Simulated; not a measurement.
The starting structures come from a database of crystals and need not be the phases stable at ambient conditions.

 Where the default PAW files enter, the runs use the earlier of the program's two default sets.

By LDA and PBEsol, the system below comes out a metal.

Input:

```xyz
6
Lattice="4.9976 0.0000 0.0000 -2.4988 4.3280 0.0000 0.0000 0.0000 4.1158" Properties=species:S:1:pos:R:3 pbc="T T T"
Fe    -1.2494     2.1640     0.0000
Fe     2.4988     0.0000     0.0000
Fe     1.2494     2.1640     0.0000
Ge     0.0000     0.0000     0.0000
Ge     0.0000     2.8854     2.0579
Ge     2.4988     1.4427     2.0579
```

Space group of this cell: P6/mmm. The cell is taken as given; by PBEsol its mean pressure is -10.3 GPa.

Signs of the converged moments (0: under 0.4 μB), in the order of the atoms: + + + 0 0 0. This is ferromagnetic order. The real compound orders antiferromagnetically, with moments reversed from one Fe layer to the next along c, which this cell of one Fe layer can't hold, so the conductances are those of the ferromagnetic state.

The current runs along the normal of the first two printed vectors, the (001) plane. All runs by the program, plane waves and PAW, without spin-orbit coupling, with a 24 × 24 k-mesh across the current; the base is PBEsol.

| run | mean pressure (GPa) | G/A, both spins (10¹⁵ S/m²) |
|---|---|---|
| base | -10.3 | 0.96 |
| all lengths scaled by 0.98 | -2.0 | 1.03 |
| all lengths scaled by 1.02 | -15.5 | 0.97 |
| lda in place of pbesol | -14.9 | … |
| lengths across the current scaled by 0.98, ions clamped | -4.5 | … |
| lengths across the current scaled by 1.02, ions clamped | -14.4 | 0.97 |
| lengths along the current scaled by 0.97, ions clamped | -7.0 | 1.00 |
| lengths along the current scaled by 1.03, ions clamped | -12.7 | 0.97 |

### Question
Complete the blanks.

### Answer

- lda in place of pbesol, G/A, both spins (10¹⁵ S/m²): 0.98
- lengths across the current scaled by 0.98, ions clamped, G/A, both spins (10¹⁵ S/m²): 0.99
